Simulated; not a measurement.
Start of a relaxation of a bare Mg wire along [11-20], 19 atoms a period:

```xyz
19
Lattice="22.5000 0.0000 0.0000 0.0000 21.5000 0.0000 0.0000 0.0000 3.1900" Properties=species:S:1:pos:R:3 pbc="T T T"
Mg     5.7248    10.7500     0.0000
Mg     7.5665     8.1600     3.1900
Mg     7.5665    13.3400     3.1900
Mg     8.4874     5.5700     1.5950
Mg     8.4874    10.7500     1.5950
Mg     8.4874    15.9300     1.5950
Mg    10.3291     8.1600     1.5950
Mg    10.3291    13.3400     1.5950
Mg    11.2500     5.5700     0.0000
Mg    11.2500    10.7500     0.0000
Mg    11.2500    15.9300     0.0000
Mg    13.0918     8.1600     3.1900
Mg    13.0918    13.3400     3.1900
Mg    14.0126     5.5700     1.5950
Mg    14.0126    10.7500     1.5950
Mg    14.0126    15.9300     1.5950
Mg    15.8544     8.1600     1.5950
Mg    15.8544    13.3400     1.5950
Mg    16.7752    10.7500     0.0000
```

Calculation: PBE (plane waves to 420 eV, PAW). Mesh 1×1×20. No spin polarisation. Isolated but for its images some 11 Å away. An idealised model, cut from the bulk lattice. Fermi–Dirac width 0.05 eV. Atoms and the period are free.

Q: What does it relax into, and how much energy is released?

A: The free energy falls by 0.170 eV a period.

```xyz
19
Lattice="22.5000 0.0000 0.0000 0.0000 21.5000 0.0000 0.0000 0.0000 3.0801" Properties=species:S:1:pos:R:3 pbc="T T T"
Mg     5.6929    10.7500     0.0000
Mg     7.5060     8.1371     3.0801
Mg     7.5060    13.3629     3.0801
Mg     8.5130     5.6072     1.5401
Mg     8.4686    10.7500     1.5401
Mg     8.5130    15.8928     1.5401
Mg    10.3578     8.1726     1.5401
Mg    10.3578    13.3274     1.5401
Mg    11.2430     5.4961     0.0000
Mg    11.2491    10.7500     0.0000
Mg    11.2430    16.0039     0.0000
Mg    13.1148     8.2116     3.0801
Mg    13.1148    13.2884     3.0801
Mg    13.9696     5.6338     1.5401
Mg    14.0253    10.7500     1.5401
Mg    13.9696    15.8662     1.5401
Mg    15.9116     8.1513     1.5401
Mg    15.9116    13.3487     1.5401
Mg    16.7658    10.7500     0.0000
```
